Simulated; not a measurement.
A calculation on CoGe (C2/m, No. 12, 8 atoms in the cell; start mp-21237) returned equilibrium volume per atom 12.93 Å³/atom, formation enthalpy -0.272 eV/atom.

Q: Which level of theory produced these numbers?
(A) r²SCAN-D4
(B) PBE-D3(BJ)
(C) LDA
(D) r²SCAN+rVV10

A: B, PBE-D3(BJ)

The others give: LDA 12.48 Å³/atom, -0.333 eV/atom; r²SCAN+rVV10 12.84 Å³/atom, -0.085 eV/atom; r²SCAN-D4 12.83 Å³/atom, -0.085 eV/atom.

Unless a cell is named, each level is at its own relaxed cell (LDA 12.48, PBE-D3(BJ) 12.93, r²SCAN-D4 12.83, r²SCAN+rVV10 12.84 Å³/atom).

The crystal itself was run without spin with LDA, r²SCAN+rVV10, r²SCAN-D4, PBE-D3(BJ); a magnetic state was not tried in these runs.

Caveats: the relaxation could not lower the start's symmetry, so the cell can be a saddle point above a distorted one (LDA, r²SCAN+rVV10, r²SCAN-D4, PBE-D3(BJ)). The program's density-functional and Hartree–Fock values are scalar-relativistic unless marked +SOC, with PAW data made under PBE.

A start named mp-… is a Materials Project structure, which need not be a measured phase.
